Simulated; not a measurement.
A self-consistent single point of W2C (P1, 3 atoms in the cell) with the unnamed code.

Computed with PBE, PAW files (plane waves; the unnamed code).

The change in words: atoms moved at random. Reference geometry:
```xyz
3
Lattice="3.1017 0.0000 0.0000 -1.5508 2.6861 0.0000 0.0000 0.0000 4.7266" Properties=species:S:1:pos:R:3 pbc="T T T"
W      0.0000     1.7908     3.5276
W      1.5508     0.8954     1.1990
C      0.0000     0.0000     0.0000
```

Reference input (self-consistent single point, DFT, PBE, plane waves, PAW files): basis.ecutwfc = 420 eV; kpoints.mp_grid.grid = 10 10 6; hamiltonian.xc = pbe; hamiltonian.pseudopotentials = {kind: paw} (the program's default PAW files); scf.occupations.method = gaussian; scf.occupations.width = 0.1 eV. This run's input differs from it in these lines:

Unnamed-code input:
```diff
@@ -7,5 +7,5 @@
   atoms:
-    - { symbol: W, position_ang: [-0.000002, 1.790752, 3.527617] }
-    - { symbol: W, position_ang: [1.550838, 0.895374, 1.199001] }
-    - { symbol: C, position_ang: [0.000000, 0.000000, 0.000000] }
+    - { symbol: W, position_ang: [0.003019, 1.850255, 3.502084] }
+    - { symbol: W, position_ang: [1.577165, 0.838676, 1.282246] }
+    - { symbol: C, position_ang: [-0.029348, -0.002804, -0.057712] }
 basis:
```

Output (repeated stretches shortened):

```
SCF iter   1: F=—  HF=-21023.892884 eV  |F-HF|=—  |Δ(HF+E_count)|=         —  Δρ=1.02e-1  dr2=5.88e0  ethr=3.10e-3  ⟨swp⟩=4.9  Hψ=23545  notcnv=0
all-band conjugate gradients solve this SCF's bands
preconditioner: auto → none
SCF iter   2: F=—  HF=-21022.932264 eV  |F-HF|=—  |Δ(HF+E_count)|=   9.61e-1  Δρ=5.97e-2  dr2=2.07e0  ethr=3.10e-3  ⟨swp⟩=2.6  Hψ=11727  notcnv=0  defer=19
   [... lines left out ...]
SCF iter   5: F=—  HF=-21022.425842 eV  |F-HF|=—  |Δ(HF+E_count)|=   3.37e-3  Δρ=6.73e-4  dr2=3.42e-4  ethr=4.34e-5  ⟨swp⟩=2.0  Hψ=8092  notcnv=0  defer=46
SCF iter   6: F=—  HF=-21022.425781 eV  |F-HF|=—  |Δ(HF+E_count)|=   6.08e-5  Δρ=1.68e-4  dr2=1.67e-5  ethr=1.07e-6  ⟨swp⟩=2.1  Hψ=8272  notcnv=0  defer=46
SCF iter   7: F=—  HF=-21022.425778 eV  |F-HF|=—  |Δ(HF+E_count)|=   2.91e-6  Δρ=2.22e-5  dr2=1.76e-7  ethr=5.23e-8  ⟨swp⟩=2.0  Hψ=8425  notcnv=0  defer=46
SCF iter   8: F=-21022.425778 eV  HF=-21022.425778 eV  |F-HF|=4.47e-10  |Δ(HF+E_count)|=   1.12e-8  Δρ=4.08e-6  dr2=2.15e-9  ethr=3.13e-10  ⟨swp⟩=5.5  Hψ=26249  notcnv=0
SCF 1 converged in 8 iterations: F = -21022.425778 eV  dr2 = 2.15e-9
Free energy (F): -21022.425778 eV
Internal energy: -21022.417004 eV  (E = F + TS)
E sigma→0 (E₀):  -21022.421391 eV
Entropy (-TS):   -0.008774 eV (-2.925 meV/atom)
Fermi energy:    20.370181 eV
--- Forces (eV/Å), atoms counted from 1 ---
  atom   1  W     -0.25605166    -0.30840140     0.80426245
  atom   2  W     -0.33662386     0.17093613    -1.97703561
  atom   3  C      0.59267531     0.13746283     1.17279265
--- Stress (GPa, compression-positive) ---
      -12.508672       0.339704       0.229443
        0.339704     -14.402137       1.081891
        0.229443       1.081891      -9.712184
  P = ⅓ Tr σ = -12.2077 GPa (-122.077 kbar)
  The stress holds the Pulay correction. Without it, at fixed plane waves, as pw.x and ABINIT print it: P = -12.3611 GPa
```

The run converged in 8 iterations. Against the reference run the free energy rises by 58.2 meV/atom, the pressure goes from -11.19 to -12.21 GPa and the largest force goes from 0.240 to 2.013 eV/Å.

The starting cell comes from a database of computed structures (which also holds hypothetical and non-ambient phases and stackings), without a prior relaxation at this level. Its lattice was rescaled by a random factor within 2.5 % of one. For this run, on top of that: atoms moved at random. Spin polarisation is off. With a pressure of about -12 GPa the cell is away from its equilibrium volume at this level. Forces in this geometry exceed 1 eV/Å. The unnamed code's pressure includes its estimate of the finite-basis (Pulay) stress.
